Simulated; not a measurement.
A periodic model of amorphous Hf$_{18}$O$_{27}$N$_{6}$:

```
CELL_PARAMETERS angstrom
      8.63624    -0.10341     0.13306
     -0.10341     8.78593     0.02046
      0.13306     0.02046     8.55985
ATOMIC_POSITIONS crystal
  Hf 0.68155 0.13728 0.89059
  Hf 0.33727 0.78127 0.05218
  Hf 0.45444 0.53265 0.76224
  Hf 0.23326 0.14412 0.83154
  Hf 0.68282 0.33398 0.46693
  Hf 0.97530 0.88908 0.00975
  Hf 0.18296 0.95911 0.36153
  Hf 0.41925 0.21194 0.18366
  Hf 0.93335 0.10126 0.62321
  Hf 0.48822 0.95948 0.59888
  Hf 0.78487 0.96589 0.31046
  Hf 0.01736 0.29628 0.20216
  Hf 0.97250 0.63377 0.36163
  Hf 0.75237 0.71914 0.68414
  Hf 0.48115 0.63696 0.40541
  Hf 0.72465 0.49569 0.07749
  Hf 0.25220 0.34087 0.51942
  Hf 0.04717 0.51250 0.81198
  O  0.58431 0.10506 0.40543
  O  0.21525 0.19244 0.33561
  O  0.46973 0.06357 0.82807
  O  0.01613 0.04503 0.18725
  O  0.75177 0.24884 0.68295
  O  0.65769 0.59343 0.87351
  O  0.48850 0.77043 0.73141
  O  0.25496 0.59236 0.90271
  O  0.46636 0.37982 0.35820
  O  0.15471 0.76202 0.20127
  O  0.12593 0.46150 0.33038
  O  0.73350 0.96085 0.70130
  O  0.49979 0.65095 0.16499
  O  0.39308 0.31358 0.71145
  O  0.30393 0.56137 0.56851
  O  0.35652 0.83006 0.44211
  O  0.65280 0.81000 0.45240
  O  0.74771 0.99835 0.06635
  O  0.25792 0.05747 0.59427
  O  0.93748 0.58796 0.59409
  O  0.23833 0.25917 0.03967
  O  0.20221 0.91825 0.92091
  O  0.97469 0.07141 0.85452
  O  0.38455 0.98424 0.16505
  O  0.85184 0.75858 0.19345
  O  0.93108 0.72058 0.85470
  O  0.87566 0.18793 0.39849
  N  0.81509 0.45946 0.29953
  N  0.61979 0.53691 0.57356
  N  0.08304 0.30097 0.68768
  N  0.59415 0.30139 0.04033
  N  0.93620 0.40859 0.00018
  N  0.97032 0.89943 0.46923
```

Methods: PBE, scalar-relativistic without spin-orbit coupling; r2SCAN, scalar-relativistic without spin-orbit coupling; HSE06, scalar-relativistic without spin-orbit coupling. Neutral PBE cell, which sets pressure and energy at the relaxed geometry: sampling: a 2×2×2 Γ-centred mesh; Fermi-Dirac width 0.02 eV; no spin polarisation. Exact exchange is cut at the faces of this 9 Å cell, which leaves hybrid gaps a finite-size error.

It comes from a melt-quench run on a machine-learned potential (CHGNet), relaxed afterwards by DFT. O and N atoms were pushed apart under 1.9 Å during the dynamics, to hinder bonds among them. The hot cell started wider than the set density and was brought back towards it in steps. It is the lowest in DFT energy of 3 quenches. It is a model cell: composition and starting density were chosen by hand, and all elements were melted together. No dispersion term was used. Its density started from a set value of 9.54 and ended at 9.54 g/cm³. Cooling (nominally 380 K/ps over its main leg) ran many orders faster than in experiment, which tends to leave more defects and strain. A cell of this size samples the disorder only roughly. The volume was held where the preparation left it and the shape relaxed.

Question: Give the pressure and the spacing of the highest filled and lowest empty levels.

Answer: 
The pressure on a 2×2×2 Γ-centred mesh is -1.14 GPa, the largest force and stress component on that mesh (the relaxation ran on one k-point at (1/4, 1/4, 1/4)) comes out as 0.03 eV/Å and 1.2 GPa and the gap on a 2×2×2 Γ-centred mesh (PBE) is 2.96 eV. The gap at the zone centre (PBE) is 3.08 eV and the gap at the zone centre (r2SCAN) is 3.47 eV. The gap at the zone centre (HSE06) comes out as 4.32 eV. The distance between the nearest levels spread over more than a fifth of the atoms or a third of the atoms of their main element (six at least) (PBE, zone centre) is 3.08 eV.

Question: At PBE and the zone centre, how localised are the states just below and above the Fermi level (participation number: the atoms over which a state spreads)?

Answer: The highest filled state is spread over 8.5 atoms' worth, largest on N50, with weights by element (charge in smoothed Voronoi cells) N 0.68, O 0.19, Hf 0.13. The lowest empty state is spread over 17.6 atoms' worth, largest on Hf9, with weights by element (charge in smoothed Voronoi cells) Hf 0.60, O 0.32, N 0.08.

Bonds are counted up to Hf-Hf 3.34 Å, Hf-O 2.78 Å, Hf-N 2.68 Å, O-O 1.58 Å, O-N 1.64 Å, N-N 1.70 Å. Two cations that share two anions don't count as bonded, nor two that share one unless they lie closer than Hf-Hf 3.25 Å.

Added carriers, by PBE, scalar-relativistic without spin-orbit coupling on one k-point at (1/4, 1/4, 1/4). Charged cells keep the cell fixed and stand in a uniform background, with no image correction, at a width of 0.01 eV; where the count is odd the moment is locked at 1 μB, unless the neutral cell bore moments. Each starts from the undistorted neutral geometry alone. PBE's self-interaction favours spread-out carriers, so it can miss traps that a hybrid finds.

Question: What happens at PBE when the cell takes an extra electron and the atoms relax?

Answer: Relaxation lowers the charged cell by 0.20 eV. The largest moves are O41 0.18 Å, Hf9 0.11 Å, O36 0.09 Å, Hf1 0.08 Å. The level that holds the added charge spreads over 11.6 atoms' worth, most on Hf9 (weight 0.24): a partly localised carrier. No clear new bond forms: Hf9-O37 only shortens slightly, from just outside the 2.78 Å limit for counting bonds to inside it. Made neutral again at that geometry, the cell lies +0.27 eV from the neutral start.

Question: What happens at PBE when the cell takes a hole and the atoms relax?

Answer: Relaxation lowers the charged cell by 0.38 eV. The largest moves are N46 0.46 Å, Hf12 0.26 Å, O29 0.19 Å, N50 0.15 Å. The level that was emptied spreads over 4.9 atoms' worth, most on N46 (weight 0.37): a localised (trapped) carrier, which neighbours of that atom can share. Bonds broken: Hf12-N46. Made neutral again at that geometry, the cell lies +0.58 eV from the neutral start.
